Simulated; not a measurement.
The starting structures come from a database of crystals and need not be the phases stable at ambient conditions.

By PBEsol, the system below comes out a metal.

A figure of merit of an interconnect metal is its ballistic conductance per area.

```yaml
crystal:
  lattice:
    - [5.04824, 0.00000, 0.00000]
    - [-2.52412, 4.37190, 0.00000]
    - [0.00000, 0.00000, 4.11935]
  atoms:
    - { symbol: Co, position: [0.32618, 0.16309, 0.25000] }
    - { symbol: Co, position: [0.67382, 0.83691, 0.75000] }
    - { symbol: Co, position: [0.16309, 0.32618, 0.75000] }
    - { symbol: Co, position: [0.83691, 0.67382, 0.25000] }
    - { symbol: Co, position: [0.83691, 0.16309, 0.25000] }
    - { symbol: Co, position: [0.16309, 0.83691, 0.75000] }
    - { symbol: Mo, position: [0.33333, 0.66667, 0.25000] }
    - { symbol: Mo, position: [0.66667, 0.33333, 0.75000] }
```

The cell is taken as given; by PBEsol it stands under a pressure of -6.9 GPa.

Converged moments: 0.37 μB on each Co and -0.13 μB on each Mo.

The current flows along the normal of the first two printed cell vectors, the (001) plane of the conventional cell. No spin-orbit coupling; the value is a mean over 0.1 eV about the Fermi level. The run is spin-polarised; the magnetic order (Co moments parallel, Mo opposite) was set at the start and was not compared with others.

Task: Give the ballistic conductance per area that PBEsol yields.

Result: 0.54 × 10¹⁵ S/m² for both spins, 0.12 from spin up and 0.42 from spin down (polarisation -57 %).
